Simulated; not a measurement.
Surface energy of the (111) surface of fcc Ca in its 1x1 cell, outermost plane spacing 3.19 Å in the ideal cut, worked from total energies, which count from the potentials' own zero.

These are PBE (plane waves to 420 eV, PAW) values and carry that method's errors.

Slab: 4 atoms, 9.6 Å thick at the start (thin: gaps and levels are the slab's own); k 11x11x1, smearing 0.1 eV, dipole-corrected; all atoms relaxed; symmetry of the start imposed; no spin, no spin-orbit, no U.

| quantity | value |
|---|---|
| slab, Ca4 | -7266.6715 eV |
| bulk cell, Ca, on the slab's in-plane mesh | -1816.8613 eV |
| area of one face | 13.242 Å² |

Question: What surface energy follows, as the mean over the slab's two faces?

Answer: the slab holds N = 4 bulk cells, so E(slab) − N·E(bulk) = 0.774 eV. Divided by 2A = 26.48 Å² this is 29.2 meV/Å², and with 1 eV/Å² = 16.02 J/m², γ = 0.47 J/m².
